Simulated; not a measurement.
**BAs (hypothetical layered structure of flat honeycomb sheets, not the known zincblende phase; within 0.1 Å of P6₃/mmc, No. 194, 8 atoms in the cell): formation enthalpy by level of theory**

No measured value is used here.

```json
[
 {"level (code)": "PBE", "value (eV/atom)": "0.350"},
 {"level (code)": "PBEsol", "value (eV/atom)": "0.411"},
 {"level (code)": "PBE-D3(BJ)", "value (eV/atom)": "0.426"}
]
```

PBE, PBEsol, PBE-D3(BJ): the references are α-boron (thermochemical tables take β-boron) and grey arsenic, and the energies are static, without zero-point or thermal terms. Each level is taken at its own relaxed cell, whose repeat across two sheets is 8.88 Å in PBE, 7.49 Å in PBEsol and 7.14 Å in PBE-D3(BJ): PBE lacks the dispersion that draws the sheets together. The program's density-functional and Hartree–Fock values are scalar-relativistic unless marked +SOC, with PAW data made under PBE.

A model structure was made by putting elements into a prototype or built by hand; it is no filed structure, need not be a known phase, and can be a saddle point held by its symmetry.

The program is a first-principles code.
